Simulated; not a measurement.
**ZrS2: stress against strain**

ZrS2 (1T layered, P-3m1, 21.814 Å³/atom at rest, c along z) under an equal strain ε in the (0001) plane with the normal axis free, as in a coherent film. PBE-D3(BJ) in a plane-wave DFT program (PAW, default set), 420 eV, 10×10×6 Γ-centred mesh, Fermi-Dirac smearing 0.05 eV; ions are relaxed within the symmetry of each cell. Stress is positive for a compressed cell.

Here s stands for strain and y for stress xx.

| strain (%) | stress xx (GPa) |
|---|---|
| -1.50 | 2.54 |
| -1.00 | 1.66 |
| -0.50 | 0.81 |
| 0.00 | 0.00 |
| 0.50 | -0.79 |
| 1.00 | -1.55 |
| 1.50 | -2.27 |
| 3.00 | ? |

**Question.** Using a straight line, estimate the missing y at s = 3.00 from the other rows, showing the fit.

**Answer.** Means: s 0, y 0.057. About the means, the sum of products is -11.225 and the sum of squares of s is 7.0000; the slope is their ratio. Least squares gives y = 0.057 - 1.6036·s. Residuals (row less fit): 0.078, -0.001, -0.049, -0.057, -0.045, -0.003, 0.078; standard error 0.063 (degrees of freedom: 5). The slope gives the biaxial elastic modulus of this plane = 160 ± 2 GPa. At the withheld row, y = 0.057 - 1.6036 × 3.0 = -4.754 GPa. The calculation gives -4.30 GPa, 0.454 GPa above the prediction (6.6 % of the range of y in the table). The row lies outside the fitted rows, so this is an extrapolation. From the scatter of the fitted rows alone, a prediction at this place has a standard error of 0.098 GPa, so the miss is 4.6 times that.

One order more, fitted to all 13 runs of the series, follows each within 0.01, so the miss is the next term of a smooth law. Rows are the converged runs of the series near zero and its far end; series whose fitted rows scatter by over a few per cent of the range, as at a crossing or softening among them, aren't shown in this form. Most that stay on the fit to the last digits aren't either.
